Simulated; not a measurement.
The reference is GaAs in the zinc blende structure (space group F-43m, No. 216).

```
GaAs
1.0
    0.00000     2.83335     2.83335
    2.83335     0.00000     2.83335
    2.83335     2.83335     0.00000
As Ga
1 1
Direct
  0.75000   0.75000   0.75000
  0.00000   0.00000   0.00000
```

The other end (x = 1) is GaP in the zinc blende structure (space group F-43m, No. 216): 20.25 Å³/atom, gap 1.85 eV.

All numbers come from Kohn–Sham DFT with the r2SCAN functional, run with PAW and 500 eV plane waves, no spin-orbit coupling.

Before the change:

- Electron mass = 0.051 mₑ (at Γ)
- Gap character = direct at Γ
- Band gap = 0.96 eV

It is then changed as follows: a fraction x = 0.25 of the As sites is given to P, ordered in a cell of 8 atoms (starting symmetry P-4m2) and fully relaxed.

Starting cell:

```
CELL_PARAMETERS angstrom
      0.00000    -2.80720    -2.80720
      0.00000    -2.80720     2.80720
    -11.22882     0.00000     0.00000
ATOMIC_POSITIONS crystal
  As 0.50000 0.00000 0.62500
  As 0.00000 0.50000 0.37500
  As 0.50000 0.00000 0.12500
  P  0.00000 0.50000 0.87500
  Ga 0.00000 0.00000 0.00000
  Ga 0.50000 0.50000 0.75000
  Ga 0.00000 0.00000 0.50000
  Ga 0.50000 0.50000 0.25000
```

### Question
What does the calculation give for the electron mass after the change?

### Answer
The electron mass becomes 0.070 mₑ (at Γ) (base: 0.051 mₑ (at Γ)).

### Question
What happens to the deviation of the volume from the linear?

### Answer
The deviation of the volume from the linear (Vegard-type) interpolation amounts to -0.1 %.

### Question
How does this affect the gap character?

### Answer
The gap character (in this cell's own zone, which can be folded) stays direct at Γ.

### Question
Predict the new band gap.

### Answer
The band gap increases by 0.30 eV (0.96 eV → 1.26 eV).

These are small ordered cells, not random alloys; other orderings at the same x differ. Masses are band curvatures over ±0.01 Å⁻¹ around the edge. No phonon test of stability was made. k-point labels follow each cell's own Brillouin zone.
